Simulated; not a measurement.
Consider a (110) superlattice of 13 layers of BeS and 3 of ZnO (both in the zinc blende type), in-plane lattice that of BeS; the cell holds Be13S13Zn3O3 (ZnO held in this type, which need not be the stable form).

Level of theory: PBE (plane waves to 420 eV, PAW). Scalar-relativistic, without spin–orbit coupling; PBE gaps are too small against experiment. Its k-point mesh 7×5×1, Fermi–Dirac width 0.01 eV.

Problem. Predict its period and gap.

Solution. 
| Property | Result |
|---|---|
| period | 26.97 Å |
| in-plane lattice vector | 3.448 Å |
| strain of bulk ZnO held on this lattice, in plane and along the normal | +5.58 %, then -4.29 % |
| PBE gap of the superlattice over the mesh and listed points off it | 1.55 eV |
